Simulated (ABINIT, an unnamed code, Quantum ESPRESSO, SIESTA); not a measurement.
Code comparison for AlB2 (P6/mmm, 3 atoms in the cell)

Self-consistent single point.

```
AlB2
1.0
    1.51599    -2.62577     0.00000
    1.51599     2.62577     0.00000
    0.00000     0.00000     3.28380
Al B
1 2
Direct
  0.00000   0.00000   0.00000
  0.33333   0.66667   0.50000
  0.66667   0.33333   0.50000
```

Shared settings, as the unnamed code writes them: kpoints.mp_grid.grid = 5 5 4; scf.occupations.method = gaussian; scf.occupations.width = 0.136 eV. Potentials and cutoffs stand in the table.

```tsv
code	model	pressure (GPa)	cutoff
Quantum ESPRESSO	PBE, PseudoDojo standard norm-conserving (PBE) pseudopotentials	-3.17	80 Ry
SIESTA	GGA PBE, numerical atomic orbitals DZP, PseudoDojo PBE standard norm-conserving potentials (rewritten from UPF to PSML)	-1.13	grid 300 Ry
ABINIT	PBE, PAW (JTH v2.0 PBE PAW)	-3.01	21 Ha
unnamed code	PBE, default PAW files	-3.06	420 eV
```

The spread over the programs that give each value: pressure within 2.04 GPa.

SIESTA uses small atom-centred bases, whose incompleteness enters pressures, forces and empty levels differently from a plane-wave cutoff. The unnamed code's pressure is given at a fixed set of plane waves, as the other plane-wave codes print theirs; with its correction for the finite basis it is -2.80 GPa (the shift of 0.26 GPa shows how far the cutoff is from converged). In the pressure, SIESTA (by 1.94) lies more than 1 GPa from the median of the plane-wave programs.

On the base mesh (16 16 13) the same programs gave: the unnamed code pressure -3.46 GPa; Quantum ESPRESSO pressure -3.58 GPa; ABINIT pressure -3.39 GPa; SIESTA pressure -1.56 GPa.

The values differ from the base mesh's, so the mesh still matters here: the table compares the programs at equal settings.

The starting cell has typed, rounded lattice constants, without a prior relaxation at this level. Its lattice was rescaled by a random factor within 2.5 % of one.

Left out of this page: GPAW, Elk and FLEUR (not drawn, or without a comparable value).

Keys are those of the unnamed code.
